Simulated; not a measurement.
In an OH-capped Ge nanowire along [110], 8 atoms a period besides the caps, the lowest empty band has its minimum at Γ and lies 0.080 eV higher 0.0474 Å⁻¹ away along the axis.

Level of theory: PBE (plane waves to 420 eV, PAW). Mesh 1×1×8. No spin polarisation. One-dimensional cell, images about 11 Å apart. An idealised model, cut from the bulk lattice. Only distortions within the start's symmetry and period were free. Values not marked SOC lack spin–orbit coupling.

### Question
Estimate the electron mass along the axis.

### Answer
For a parabola ΔE = ħ²Δk²/2m, and ħ²/2mₑ = 3.810 eV Å². So m/mₑ = 3.810 × 0.0474²/0.080 = 0.11. The curvature over a step a third as long gives 0.10; the band is close to a parabola here.
